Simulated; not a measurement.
```xyz
11
Lattice="3.2303 0.0000 0.0000 -1.6151 2.7975 0.0000 0.0000 0.0000 28.5160" Properties=species:S:1:pos:R:3 pbc="T T T"
Zr     0.0000     0.0000     0.0026
Zr     0.0000     1.8650     2.5954
Zr     0.0000     0.0000     5.1948
Zr     0.0000     1.8650     7.7814
Zr     0.0000     0.0000    10.3703
Zr     0.0000     1.8650    12.9610
Zr     0.0000     0.0000    15.5499
Zr     0.0000     1.8650    18.1365
Zr     0.0000     0.0000    20.7359
Zr     0.0000     1.8650    23.3287
Zr     0.0000     3.7300    25.9237
```

The numbers are results of PBE (plane waves to 420 eV, PAW), not measurements. Scalar-relativistic, without spin–orbit coupling. Its k-point mesh 27×27×4, Fermi–Dirac width 0.1 eV.

Question: This stack holds a planar fault. Which, and at what energy?

Answer: 1 × E fault in 2H of Zr, layers chhhhhhhhcc; about 280 mJ/m² each.
